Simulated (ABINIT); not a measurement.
A self-consistent single point of Al2CdS4 (I-4, 7 atoms in the cell) with ABINIT.

Method of the run: PBEsol, PAW (JTH v2.0 PBE PAW, files made for PBE) (plane waves; ABINIT).

The change in words: lattice scaled by 0.98. Reference geometry:
```xyz
7
Lattice="-2.7949 2.7949 5.0861 2.7949 -2.7949 5.0861 2.7949 2.7949 -5.0861" Properties=species:S:1:pos:R:3 pbc="T T T"
Al     0.0000     2.7949     2.5430
Al     0.0000     0.0000     5.0861
Cd     0.0000     0.0000     0.0000
S     -1.2306     1.3155     3.7205
S      1.3155     1.2306     6.4517
S      4.0255     1.4793    -1.3656
S      1.4793     1.5642     1.3656
```

Reference input (self-consistent single point, DFT, PBEsol, plane waves, PAW (JTH v2.0 PBE PAW, files made for PBE)): pseudos = [Al.GGA_PBE-JTH.xml, Cd.GGA_PBE-JTH.xml, S.GGA_PBE-JTH.xml]; ecut = 21 Ha; pawecutdg = 42 Ha; pawxcdev = 0; ixc = -116133; occopt = 1; ngkpt = 6 6 6; nshiftk = 1; shiftk = 0 0 0; potentials = JTH v2.0 PBE PAW; nband = 24; kptopt = 1. This run's input differs from it in these lines:

```diff
@@ -5,5 +5,5 @@
 rprim
-        -2.7948550000    2.7948550000    5.0860700000
-         2.7948550000   -2.7948550000    5.0860700000
-         2.7948550000    2.7948550000   -5.0860700000
+        -2.7389580000    2.7389580000    4.9843490000
+         2.7389580000   -2.7389580000    4.9843490000
+         2.7389580000    2.7389580000   -4.9843490000
 natom 7
@@ -13,9 +13,9 @@
 xcart
-         0.0000000000    2.7948550000    2.5430350000
-         0.0000000000    0.0000000000    5.0860700000
+         0.0000000000    2.7389580000    2.4921745000
+         0.0000000000   -0.0000000000    4.9843490000
          0.0000000000    0.0000000000    0.0000000000
-        -1.2306305536    1.3155382485    3.7204602050
-         1.3155382485    1.2306305536    6.4516797950
-         4.0254855536    1.4793167515   -1.3656097950
-         1.4793167515    1.5642244464    1.3656097950
+        -1.2060179866    1.2892275306    3.6460512935
+         1.2892275306    1.2060179866    6.3226467065
+         3.9449759866    1.4497304694   -1.3382977065
+         1.4497304694    1.5329400134    1.3382977065
       Angstrom
```

Output (repeated stretches shortened):

```
--- !BeginCycle
solver: {iscf: 17, nstep: 100, nline: 4, wfoptalg: 10, }
tolerances: {toldfe: 1.00E-09, }
...

     iter   Etot(hartree)      deltaE(h)  residm     nres2
 ETOT  1  -92.855999882449    -9.286E+01 2.277E-01 4.093E+01
 ETOT  2  -93.248567295700    -3.926E-01 8.878E-02 3.292E+02
 ETOT  3  -93.234979611186     1.359E-02 3.360E-02 1.087E+01
 ETOT  4  -93.220023527834     1.496E-02 7.351E-01 2.160E+00
 ETOT  5  -93.220613460937    -5.899E-04 9.508E-03 2.158E+00
   [... 30 lines left out ...]
 ETOT 36  -93.224239784847    -2.204E-09 1.172E-06 2.444E-07
 ETOT 37  -93.224239786966    -2.118E-09 3.675E-07 3.402E-07
 ETOT 38  -93.224239786947     1.884E-11 7.577E-07 2.264E-07
 ETOT 39  -93.224239786773     1.741E-10 2.366E-07 6.975E-08
 At SCF step   39, etot is converged :
  for the second time, diff in etot=  1.741E-10 < toldfe=  1.000E-09

 Cartesian components of stress tensor (hartree/bohr^3)
  sigma(1 1)= -1.52163083E-04  sigma(3 2)=  0.00000000E+00
  sigma(2 2)= -1.52163083E-04  sigma(3 1)=  0.00000000E+00
  sigma(3 3)= -1.43072631E-04  sigma(2 1)=  0.00000000E+00

 ----iterations are completed or convergence reached----

 reduced coordinates (array xred) for    7 atoms
       0.750000000000      0.250000000000      0.500000000000
       0.500000000000      0.500000000000      0.000000000000
       0.000000000000      0.000000000000      0.000000000000
       0.601100000000      0.145589999993      0.015189999993
       0.854410000007      0.869600000000      0.455510000007
       0.130400000000      0.585910000007      0.984810000007
   [... lines left out ...]
 Fermi (or HOMO) energy (hartree) =   0.13756   Average Vxc (hartree)=  -0.34309
 Fermi (or HOMO) energy (eV) =   3.74330   Average Vxc (eV)=  -9.33594
   [... lines left out ...]
local_psp           : -6.76592313126124E+01
total_energy        : -9.32241701239456E+01
total_energy_eV     : -2.53675867827263E+03
...

-Cartesian components of stress tensor (GPa)         [Pressure=  4.3876E+00 GPa]
- sigma(1 1)= -4.47679170E+00  sigma(3 2)=  0.00000000E+00
- sigma(2 2)= -4.47679170E+00  sigma(3 1)=  0.00000000E+00
- sigma(3 3)= -4.20934142E+00  sigma(2 1)=  0.00000000E+00

 Calculation completed.
```

The run converged in 39 iterations. Against the reference run the free energy rises by 15.7 meV/atom, the pressure goes from -0.44 to 4.39 GPa, the largest force goes from 0.218 to 0.607 eV/Å and the gap on the mesh goes from 2.687 to 2.979 eV.

The starting cell comes from a database of computed structures (which also holds hypothetical and non-ambient phases and stackings), without a prior relaxation at this level. For this run, on top of that: lattice scaled by 0.98. The potentials were made for another functional than the one used. With a pressure of about 4 GPa the cell is away from its equilibrium volume at this level.

Cost on one core of a shared machine: roughly 6 min.
